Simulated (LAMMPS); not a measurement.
Atomistic model of a symmetric tilt boundary about [1-10] in Ta (bcc), boundary plane (445) of one grain on (-4-45) of the other.

Computed with classical force field (static), pair style eam/alloy, file CuTa.eam.alloy (LAMMPS).

Starting crystal:

```cif
data_Ta2
_chemical_formula_sum 'Ta2'
_space_group_name_H-M_alt 'Im-3m'
_space_group_IT_number 229
_space_group_name_Hall '-I 4 2 3'
_cell_length_a 3.30253
_cell_length_b 3.30253
_cell_length_c 3.30253
_cell_angle_alpha 90.000
_cell_angle_beta 90.000
_cell_angle_gamma 90.000
loop_
_atom_site_label
_atom_site_type_symbol
_atom_site_symmetry_multiplicity
_atom_site_Wyckoff_symbol
_atom_site_fract_x
_atom_site_fract_y
_atom_site_fract_z
_atom_site_occupancy
Ta1 Ta 2 a 0.00000 0.00000 0.00000 1
```

Q: Estimate the largest excess energy of an atom, the excess volume for this model.

A: largest excess energy of an atom: 0.69 eV; excess volume: 0.03 Å.
